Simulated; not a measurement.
**Al2Cu, element substitutions**

The parent structure is Al$_{2}$Cu (space group I4/mcm, No. 140; a = 6.059 Å, c = 4.874 Å).

Each row replaces one element on all its sites; cell and atoms are relaxed.

Levels (PAW, earlier PAW set): PBE (420 eV, no spin-orbit coupling); r2SCAN (500 eV, without spin-orbit coupling).

The base cell above is that of PBE; each level relaxes its own structures.

```tsv
case	lattice parameter a, PBE	lattice parameter a, r2SCAN
Cu → Cd	6.538 Å	6.490 Å
Cu → As	5.489 Å	5.425 Å
Al → Re	5.979 Å	5.922 Å
```

PBE lies above r2SCAN in every row, by 0.048 Å to 0.064 Å. They put the cases in the same order.

No phonon test of stability was made. As relaxed here, Al2Cd, Al2As and Re2Cu are hypothetical phases, not in the database extracts checked. The final runs are not spin-polarised. Al2As changed shape or symmetry markedly on relaxing and may have left the parent's structure type.
